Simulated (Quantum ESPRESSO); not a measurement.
**Input and output of a self-consistent single point for ZrAlFe4 (F-43m, 6 atoms in the cell) (Quantum ESPRESSO)**

Computed with PBEsol, PSlibrary PAW (PBE) pseudopotentials (plane waves; Quantum ESPRESSO).

The input file:

```fortran
&CONTROL
   calculation = 'scf'
   prefix = 'zralfe4'
   outdir = './out'
   pseudo_dir = './'
   verbosity = 'high'
   tprnfor = .true.
   tstress = .true.
/
&SYSTEM
   ibrav = 0
   nat = 6
   ntyp = 3
   ecutwfc = 55
   ecutrho = 330
   occupations = 'smearing'
   smearing = 'cold'
   degauss = 0.0073499
   nspin = 2
   starting_magnetization(1) = 0.083
   starting_magnetization(3) = 0.500
   input_dft = 'pbesol'
/
&ELECTRONS
   conv_thr = 1.0d-9
   mixing_beta = 0.3
/
ATOMIC_SPECIES
Zr    91.2240  Zr.pbe-spn-kjpaw_psl.1.0.0.UPF
Al    26.9815  Al.pbe-n-kjpaw_psl.1.0.0.UPF
Fe    55.8450  Fe.pbe-n-kjpaw_psl.1.0.0.UPF
CELL_PARAMETERS {angstrom}
   0.0000000000     3.4338550000     3.4338550000
   3.4338550000     0.0000000000     3.4338550000
   3.4338550000     3.4338550000     0.0000000000
ATOMIC_POSITIONS {angstrom}
Zr    3.4338550000    3.4338550000    3.4338550000
Al    1.7169275000    1.7169275000    1.7169275000
Fe    6.0149464493    6.0149464493    6.0149464493
Fe    6.0149464493    4.2866185507    4.2866185507
Fe    4.2866185507    4.2866185507    6.0149464493
Fe    4.2866185507    6.0149464493    4.2866185507
K_POINTS {automatic}
5 5 5  0 0 0
```

Log, with long lists cut:

```
     file Zr.pbe-spn-kjpaw_psl.1.0.0.UPF: wavefunction(s)  4S 4P renormalized
     file Al.pbe-n-kjpaw_psl.1.0.0.UPF: wavefunction(s)  3S 3P renormalized
     file Fe.pbe-n-kjpaw_psl.1.0.0.UPF: wavefunction(s)  4S 4P 3D renormalized

     Message from routine setup:
     using ibrav=0 with symmetry is DISCOURAGED, use correct ibrav instead
     G-vector sticks info
     --------------------
     sticks:   dense  smooth     PW     G-vecs:    dense   smooth      PW
     Sum        1915    1285    367                55345    30155    4693

     bravais-lattice index     =            0
     lattice parameter (alat)  =       9.1769  a.u.
     unit-cell volume          =     546.4777 (a.u.)^3
     number of atoms/cell      =            6
     number of atomic types    =            3
     number of electrons       =        47.00
     number of Kohn-Sham states=           29
     kinetic-energy cutoff     =      55.0000  Ry
     charge density cutoff     =     330.0000  Ry
     scf convergence threshold =      1.0E-09
     mixing beta               =       0.3000
     number of iterations used =            8  plain     mixing
     Exchange-correlation= PBESOL
                           (   1   4  10   8   0   0   0)

     crystal axes: (cart. coord. in units of alat)
               a(1) = (   0.000000   0.707107   0.707107 )
               a(2) = (   0.707107   0.000000   0.707107 )
               a(3) = (   0.707107   0.707107   0.000000 )

     reciprocal axes: (cart. coord. in units 2 pi/alat)
               b(1) = ( -0.707107  0.707107  0.707107 )
               b(2) = (  0.707107 -0.707107  0.707107 )
               b(3) = (  0.707107  0.707107 -0.707107 )

     ./Zr.pbe-spn-kjpaw_psl.1.0.0.UPF
     Pseudo is Projector augmented-wave + core cor, Zval = 12.0
     Shape of augmentation charge: PSQ
     Using radial grid of 1225 points,  6 beta functions with:
     Q(r) pseudized with 0 coefficients

   [... lines left out ...]
         6        Fe     tau(   6) = (   0.8827097   1.2386107   0.8827097  )

   Crystallographic axes

     site n.     atom                  positions (cryst. coord.)
         1        Zr     tau(   1) = (  0.5000000  0.5000000  0.5000000  )
         2        Al     tau(   2) = (  0.2500000  0.2500000  0.2500000  )
         3        Fe     tau(   3) = (  0.8758300  0.8758300  0.8758300  )
         4        Fe     tau(   4) = (  0.3725100  0.8758300  0.8758300  )
         5        Fe     tau(   5) = (  0.8758300  0.8758300  0.3725100  )
         6        Fe     tau(   6) = (  0.8758300  0.3725100  0.8758300  )

     number of k points=    10  Marzari-Vanderbilt smearing, width (Ry)=  0.0073
                       cart. coord. in units 2pi/alat
        k(    1) = (   0.0000000   0.0000000   0.0000000), wk =   0.0080000
        k(    2) = (   0.1414214   0.1414214  -0.1414214), wk =   0.0640000
        k(    3) = (   0.2828427   0.2828427  -0.2828427), wk =   0.0640000
   [... 7 lines left out ...]

     Dense  grid:    55345 G-vectors     FFT dimensions: (  54,  54,  54)

     Smooth grid:    30155 G-vectors     FFT dimensions: (  45,  45,  45)

     Initial potential from superposition of free atoms

     starting charge      46.9936, renormalised to      47.0000
     Self-consistent Calculation

     iteration #  1     ecut=    55.00 Ry     beta= 0.30
     Davidson diagonalization with overlap

---- Real-time Memory Report at c_bands before calling an iterative solver
           228 MiB given to the printing process from OS
            98 MiB allocation reported by mallinfo(arena+hblkhd)
------------------
     ethr =  1.00E-02,  avg # of iterations =  2.0

     Threshold (ethr) on eigenvalues was too large:
     Diagonalizing with lowered threshold

     Davidson diagonalization with overlap

---- Real-time Memory Report at c_bands before calling an iterative solver
           274 MiB given to the printing process from OS
           113 MiB allocation reported by mallinfo(arena+hblkhd)
------------------
     ethr =  6.86E-04,  avg # of iterations =  3.5

     total energy              =    -899.41975330 Ry
     estimated scf accuracy    <       0.46949691 Ry

     total magnetization       =     9.00 Bohr mag/cell
     absolute magnetization    =     9.52 Bohr mag/cell

   [... lines left out ...]
------------------
     ethr =  2.57E-12,  avg # of iterations =  2.4

     total energy              =    -899.60506276 Ry
     estimated scf accuracy    <          3.4E-09 Ry

     total magnetization       =     6.34 Bohr mag/cell
     absolute magnetization    =     8.02 Bohr mag/cell

     iteration # 23     ecut=    55.00 Ry     beta= 0.30
     Davidson diagonalization with overlap

---- Real-time Memory Report at c_bands before calling an iterative solver
           305 MiB given to the printing process from OS
           138 MiB allocation reported by mallinfo(arena+hblkhd)
------------------
     ethr =  2.57E-12,  avg # of iterations =  3.3

     Magnetic moment per site  (integrated on atomic sphere of radius R)
     atom   1 (R=0.242)  charge=  9.6511  magn= -0.3551
     atom   2 (R=0.242)  charge=  1.6912  magn= -0.0969
     atom   3 (R=0.205)  charge=  6.3759  magn=  1.7699
     atom   4 (R=0.205)  charge=  6.3759  magn=  1.7699
     atom   5 (R=0.205)  charge=  6.3759  magn=  1.7699
     atom   6 (R=0.205)  charge=  6.3759  magn=  1.7699
     End of self-consistent calculation

 ------ SPIN UP ------------

          k = 0.0000 0.0000 0.0000 (  3719 PWs)   bands (ev):

   -35.1390 -13.2578 -13.2578 -13.2578   4.3065   7.7703   8.9484   8.9484
     8.9484   9.1755   9.1755   9.1755   9.9894   9.9894  11.8106  11.8106
    11.8106  11.8448  11.8448  11.9070  11.9070  11.9070  12.4089  12.4089
    12.4089  13.1509  13.1509  13.5210  13.5211

     occupation numbers
     1.0000   1.0000   1.0000   1.0000   1.0000   1.0000   1.0000   1.0000
     1.0000   1.0000   1.0000   1.0000   1.0000   1.0000   1.0000   1.0000
     1.0000   1.0000   1.0000   1.0000   1.0000   1.0000   1.0000   1.0000
     1.0000   0.0001   0.0001   0.0000   0.0000

          k = 0.1414 0.1414-0.1414 (  3765 PWs)   bands (ev):

   -35.1387 -13.2640 -13.2581 -13.2581   4.7346   7.8314   8.6753   8.9838
     8.9838   9.2471   9.4288   9.4288  10.0951  10.0951  11.2781  11.3295
    11.3295  11.5257  11.5257  11.8833  11.8887  11.9550  11.9550  12.2418
    12.2418  13.1797  13.1797  13.5209  13.6919

     occupation numbers
     1.0000   1.0000   1.0000   1.0000   1.0000   1.0000   1.0000   1.0000
     1.0000   1.0000   1.0000   1.0000   1.0000   1.0000   1.0000   1.0000
     1.0000   1.0000   1.0000   1.0000   1.0000   1.0000   1.0000   1.0000
     1.0000   0.0000   0.0000   0.0000   0.0000

   [... 8 blocks of this kind left out ...]

 ------ SPIN DOWN ----------

          k = 0.0000 0.0000 0.0000 (  3719 PWs)   bands (ev):

   -35.3628 -13.5237 -13.5237 -13.5237   4.3126   8.9182   9.6459   9.6459
     9.6459  10.2970  10.2970  10.2970  11.2285  11.2285  12.5728  12.5728
    12.5728  12.6306  12.6306  13.8881  13.8881  13.8881  13.8948  13.8948
    13.8948  13.9124  14.2097  14.2097  15.1909

     occupation numbers
     1.0000   1.0000   1.0000   1.0000   1.0000   1.0000   1.0000   1.0000
     1.0000   1.0000   1.0000   1.0000   1.0000   1.0000   1.0001   1.0001
     1.0001   1.0012   1.0012   0.0000   0.0000   0.0000   0.0000   0.0000
     0.0000   0.0000   0.0000   0.0000   0.0000

          k = 0.1414 0.1414-0.1414 (  3765 PWs)   bands (ev):

   [... lines left out ...]
     the Fermi energy is    12.9351 ev
!    total energy              =    -899.60506276 Ry
   [... lines left out ...]
      -> PAW hartree energy AE =     229.44447014 Ry
      -> PAW hartree energy PS =    -228.88543009 Ry
      -> PAW xc energy AE      =    -695.66040957 Ry
      -> PAW xc energy PS      =     139.60122128 Ry
      -> total E_H with PAW    =      58.76767343 Ry
      -> total E_XC with PAW   =    -698.54345429 Ry

     total magnetization       =     6.34 Bohr mag/cell
     absolute magnetization    =     8.02 Bohr mag/cell

     convergence has been achieved in  23 iterations

     Forces acting on atoms (cartesian axes, Ry/au):

     atom    1 type  1   force =     0.00000000    0.00000000   -0.00000000
     atom    2 type  2   force =     0.00000000   -0.00000000    0.00000000
     atom    3 type  3   force =     0.00082104    0.00082104    0.00082104
     atom    4 type  3   force =     0.00082104   -0.00082104   -0.00082104
     atom    5 type  3   force =    -0.00082104   -0.00082104    0.00082104
     atom    6 type  3   force =    -0.00082104    0.00082104   -0.00082104

     Total force =     0.002844     Total SCF correction =     0.000007

          total   stress  (Ry/bohr**3)                   (kbar)     P=      -84.59
  -0.00057501  -0.00000000   0.00000000          -84.59       -0.00        0.00
  -0.00000000  -0.00057501  -0.00000000           -0.00      -84.59       -0.00
   0.00000000  -0.00000000  -0.00057501            0.00       -0.00      -84.59

   JOB DONE.
```

The run converged in 23 iterations.

The starting cell comes from a database of computed structures (which also holds hypothetical and non-ambient phases and stackings), without a prior relaxation at this level. The magnetic order is the one reached from the typed start; others were not searched systematically. With a pressure of about -8 GPa the cell is away from its equilibrium volume at this level.

Cost on one core of a shared machine: roughly 5 min.
